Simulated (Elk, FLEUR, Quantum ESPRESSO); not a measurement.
**HoCl2 (P4_2/mnm, 6 atoms in the cell) computed with different codes at matched settings**

Self-consistent single point.

```
HoCl2
1.0
    6.87111     0.00000     0.00000
    0.00000     6.87111     0.00000
    0.00000     0.00000     3.45947
Ho Cl
2 4
Direct
  0.00000   0.00000   0.00000
  0.50000   0.50000   0.50000
  0.28047   0.28047   0.00000
  0.71953   0.71953   0.00000
  0.21953   0.78047   0.50000
  0.78047   0.21953   0.50000
```
Moments meant for the start (each program seeds them in its own way; μB, in the order of the atoms Ho Ho Cl Cl Cl Cl): 4.0 4.0 0.0 0.0 0.0 0.0.

All programs got the same cell, k-point mesh and kind of occupations, and a ferromagnetic start on Ho, though not of the same size (FLEUR began from 3.0 μB per Ho) (in Elk's words: spinpol = true; swidth = 0.00499791 Ha); potentials, basis and cutoffs are each program's usual ones.

```json
[
 {"code": "Elk", "model": "LDA (PW92), all-electron FP-LAPW, Elk's shipped species files, APW+lo basis with extra local orbitals", "largest force (eV/Å)": "–", "size of the net moment (μB/atom)": "1.10", "cutoff": "rgkmax 8"},
 {"code": "Quantum ESPRESSO", "model": "LDA (PZ), SSSP 1.1.2 efficiency (PBE) pseudopotentials", "largest force (eV/Å)": "0.284", "size of the net moment (μB/atom)": "1.11", "cutoff": "50 Ry"},
 {"code": "FLEUR", "model": "LDA (Perdew-Zunger), all-electron FLAPW (FLEUR), scalar-relativistic valence", "largest force (eV/Å)": "0.292", "size of the net moment (μB/atom)": "1.10", "cutoff": "Kmax 4.2 1/bohr"}
]
```

A dash marks a value that a program does not give, or that is left out as unsure.

The spread over the programs that give each value: largest force within 0.008 eV/Å; size of the net moment within 0.01 μB/atom.

The starting cell comes from a database of computed structures (which also holds hypothetical and non-ambient phases and stackings), without a prior relaxation at this level. On Elk's run: Spin-orbit coupling is off. The magnetic order is the one reached from the typed start; others were not searched systematically. With U or open f shells several self-consistent states can exist. The f electrons are in the valence without U or exact exchange, which can misplace them near the Fermi level. Spin-orbit terms, which matter for f shells, are left out. Values depend on the basis (sphere radii, cutoffs, local orbitals), which need not be converged. Without a gap this mesh is coarse (it stands for a supercell whose shortest vector is 17 Å).

Q: Why do the programs differ, and what cannot be compared?

A: Differences of this kind can come from the potentials, where these differ, and from what each basis and cutoff leave unconverged. The zero of total energies and Fermi levels follows the potentials and each program's conventions, so they are not compared here. Elk and FLEUR treat all electrons, but the usual bases taken here (sphere radii, linearisation, local orbitals, empty states) were not tested for convergence, so the values are no reference for the others. The same LDA comes in different parametrisations, which differ slightly. Site moments depend on each program's spheres or projections; the total moment of the cell does not.

The shared mesh is coarse (it stands for a supercell whose shortest vector is 17 Å), so the values are not converged in it.

Left out of this page: unnamed code (with a known weakness of the program); GPAW and CP2K (failed or unconverged).
